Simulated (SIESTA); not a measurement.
Input and output of a self-consistent single point for Ba (Im-3m, 1 atom in the cell) (SIESTA).

Method: SIESTA with GGA PBEsol, numerical atomic orbitals DZP, PseudoDojo PBEsol standard norm-conserving potentials (rewritten from UPF to PSML).

```yaml
crystal:
  lattice:
    - [-2.55995, 2.55995, 2.55995]
    - [2.55995, -2.55995, 2.55995]
    - [2.55995, 2.55995, -2.55995]
  atoms:
    - { symbol: Ba, position: [0.00000, 0.00000, 0.00000] }
```

Reference input (self-consistent single point, DFT, GGA PBE, numerical atomic orbitals DZP, PseudoDojo PBE standard norm-conserving potentials (rewritten from UPF to PSML)): XC.functional = GGA; XC.authors = PBE; potentials = PseudoDojo PBE standard; PAO.BasisSize = DZP; PAO.EnergyShift = 0.01 Ry; MeshCutoff = 300 Ry; kgrid.MonkhorstPack = 12 12 12; OccupationFunction = FD; ElectronicTemperature = 0.05 eV; MaxSCFIterations = 150; SCF.Mixer.Method = Broyden; SCF.Mixer.Weight = 0.1. This run's input differs from it in these lines:

```diff
@@ -1,2 +1,2 @@
-# files in the folder: Ba.psml (PseudoDojo PBE standard)
+# files in the folder: Ba.psml (PseudoDojo PBEsol standard)
 SystemName  Ba
@@ -21,3 +21,3 @@
 XC.functional                GGA
-XC.authors                   PBE
+XC.authors                   PBEsol
 PAO.BasisSize                DZP
```

Output, abridged:

```
        iscf     Eharris(eV)        E_KS(eV)     FreeEng(eV)     dDmax    Ef(eV) dHmax(eV)
   scf:    1     -758.058684     -760.117435     -760.129902  0.439197 -2.375823  1.838979
   scf:    2     -760.147594     -760.132621     -760.145040  0.018817 -2.388039  1.606573
   scf:    3     -760.218172     -760.179741     -760.191900  0.113927 -2.463269  0.044874
   scf:    4     -760.179815     -760.179782     -760.191932  0.003160 -2.465705  0.003339
   scf:    5     -760.179787     -760.179785     -760.191933  0.000211 -2.466194  0.002918
   [... 2 lines left out ...]
   scf:    8     -760.179795     -760.179793     -760.191936  0.000151 -2.467560  0.001724
   scf:    9     -760.179796     -760.179794     -760.191936  0.000130 -2.467918  0.001412
   scf:   10     -760.179798     -760.179796     -760.191937  0.000115 -2.468230  0.001140
   scf:   11     -760.179798     -760.179797     -760.191937  0.000086 -2.468469  0.000932
SCF Convergence by DM+H criterion
max |DM_out - DM_in|         :     0.0000862651
max |H_out - H_in|      (eV) :     0.0009317702
SCF cycle converged after 11 iterations

Using DM_out to compute the final energy and forces

siesta: E_KS(eV) =             -760.1798

siesta: E_KS - E_eggbox =      -760.1798

siesta: Atomic forces (eV/Ang):
     1    0.000000    0.000000   -0.000000
   Tot    0.000000    0.000000   -0.000000
   Max    0.000000
   Res    0.000000    sqrt( Sum f_i^2 / 3N )
   Max    0.000000    constrained

Stress tensor Voigt[x,y,z,yz,xz,xy] (kbar):      -34.00      -34.00      -34.00        0.00        0.00        0.00
(Free)E + p*V (eV/cell)     -758.7679
Target enthalpy (eV/cell)     -760.1919

siesta: Program's energy decomposition (eV):
siesta: FreeEng =      -760.191937

siesta: Stress tensor (static) (eV/Ang**3):
siesta:    -0.021221    0.000001    0.000001
siesta:     0.000001   -0.021221    0.000001
siesta:     0.000001    0.000001   -0.021221

siesta: Cell volume =         67.104853 Ang**3

siesta: Pressure (static):
siesta:                Solid            Molecule  Units
siesta:           0.00023113          0.00023113  Ry/Bohr**3
siesta:           0.02122109          0.02122109  eV/Ang**3
siesta:          33.99993144         33.99993144  kBar
```

The run converged in 11 iterations. Against the reference run the pressure goes from 4.17 to 3.40 GPa.

The starting cell has typed, rounded lattice constants, without a prior relaxation at this level. Its lattice was rescaled by a random factor within 2.5 % of one. The automatic DZP basis for Ba holds only s and p orbitals (9 functions) and no 5d, which barium's bonding needs. The large positive pressures of both runs are therefore mostly a basis artefact and say little about the true equilibrium volume with either functional. With a pressure of about 3 GPa the cell is away from its equilibrium volume at this level.
